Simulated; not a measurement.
**A computed series for PbTe: response to strain**

Take PbTe in the rock salt structure (space group Fm-3m, No. 225; a = 6.569 Å) as the base. Axes: x, y, z lie along the cube axes.

Strains are applied to the cell and any free atomic positions relax; under biaxial strain the out-of-plane vector relaxes too.

Level of theory: Kohn–Sham DFT with the PBE functional, run with PAW and 420 eV plane waves, no spin-orbit coupling.

Notes on the quantities. energy relative to the base: free energy F.

```json
[
 {"change": "base", "volume per atom": "35.44 Å³", "gap character": "–", "energy relative to the base": "0 meV/atom", "band gap": "0.83 eV"},
 {"change": "biaxial strain −2.50 %, plane normal [111], relaxed out of plane", "volume per atom": "34.55 Å³", "gap character": "indirect, T → L", "energy relative to the base": "+8.2 meV/atom", "band gap": "0.42 eV"},
 {"change": "biaxial strain −2.08 %, plane normal [111], relaxed out of plane", "volume per atom": "[?]", "gap character": "indirect, T → L", "energy relative to the base": "+5.6 meV/atom", "band gap": "0.50 eV"},
 {"change": "biaxial strain −1.67 %, plane normal [111], relaxed out of plane", "volume per atom": "34.84 Å³", "gap character": "indirect, T → L", "energy relative to the base": "[?]", "band gap": "0.58 eV"},
 {"change": "biaxial strain −1.25 %, plane normal [111], relaxed out of plane", "volume per atom": "35.00 Å³", "gap character": "indirect, T → L", "energy relative to the base": "+2.0 meV/atom", "band gap": "0.65 eV"},
 {"change": "biaxial strain −0.42 %, plane normal [111], relaxed out of plane", "volume per atom": "35.28 Å³", "gap character": "indirect, T → L", "energy relative to the base": "+0.2 meV/atom", "band gap": "0.77 eV"},
 {"change": "biaxial strain +0.42 %, plane normal [111], relaxed out of plane", "volume per atom": "[?]", "gap character": "indirect, L → T", "energy relative to the base": "+0.2 meV/atom", "band gap": "[?]"},
 {"change": "biaxial strain +1.25 %, plane normal [111], relaxed out of plane", "volume per atom": "35.87 Å³", "gap character": "indirect, L → T", "energy relative to the base": "+1.9 meV/atom", "band gap": "0.70 eV"},
 {"change": "biaxial strain +2.08 %, plane normal [111], relaxed out of plane", "volume per atom": "36.15 Å³", "gap character": "indirect, L → T", "energy relative to the base": "+5.3 meV/atom", "band gap": "0.62 eV"},
 {"change": "biaxial strain +2.50 %, plane normal [111], relaxed out of plane", "volume per atom": "36.29 Å³", "gap character": "indirect, L → T", "energy relative to the base": "+7.6 meV/atom", "band gap": "0.58 eV"}
]
```

### Question
Fill in the withheld entries from the trend.

### Answer

- biaxial strain −2.08 %, plane normal [111], relaxed out of plane, volume per atom: 34.69 Å³
- biaxial strain −1.67 %, plane normal [111], relaxed out of plane, energy relative to the base: +3.6 meV/atom
- biaxial strain +0.42 %, plane normal [111], relaxed out of plane, volume per atom: 35.58 Å³
- biaxial strain +0.42 %, plane normal [111], relaxed out of plane, band gap: 0.79 eV

Spin-orbit coupling, missing from the scalar runs, can matter with Pb and Te. Whether these cells are dynamically stable was not tested. Labels are those of the standard path for the cell's own space group.
